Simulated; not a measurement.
**CaF2, thickness series**

Start from CaF2 in the fluorite structure (space group Fm-3m, No. 225; a = 5.511 Å). Axes: x, y, z lie along the cube axes.

Free-standing slabs (3 atom(s) a layer) normal to [111] with 15 Å of vacuum; in-plane cell held at bulk.

Calculations: PBE, no spin-orbit coupling.

Candidates:
(a) 3 layers
(b) 5 layers
(c) 1 layer
(d) 2 layers
(e) 4 layers

Before the change:

| Item | Result |
|---|---|
| Band gap | 7.14 eV |

Q: Order them by band gap, lowest first.

A: (c) 1 layer (6.18 eV), (d) 2 layers (6.53 eV), (a) 3 layers (6.61 eV), (e) 4 layers (6.66 eV), (b) 5 layers (6.68 eV)

Stability against distortions was not tested.
